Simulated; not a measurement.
Start from Al₂O₃ in the corundum structure (space group R-3c, No. 167; a = 4.7577 Å, c = 12.9923 Å (hexagonal axes)). Axes: x lies along a and z along c of the hexagonal cell.

Level of theory: r2SCAN (plane waves to 500 eV, PAW, no spin-orbit coupling), earlier PAW set.

For the base:

Width of the top valence band: 0.65 eV
Valence-band top at Γ: 0.00, -0.05, -0.05 eV

The change: uniaxial stress, 2 GPa compression along z, with the cell and atoms free to relax against it.

Q: How does this affect the width of the top valence band, secant Young's modulus along z, valence-band top at Γ and electron mass?

A: The width of the top valence band goes up by 0.038 eV to 0.68 eV; the secant Young's modulus along z amounts to 460 GPa; the valence-band top at Γ (three highest levels, from the VBM) changes from 0.00, -0.05, -0.05 eV to 0.00, -0.09, -0.09 eV; the electron mass is 0.42 mₑ along z, 0.38 mₑ across (at Γ).

The levels and masses belong to the bands next to the band gap. Load acts through the strain it causes; cell and atoms are relaxed under it. Effective masses come from finite differences of ±0.01 Å⁻¹. Beyond what the load breaks, stability against distortions was not tested.

The program is a first-principles code.
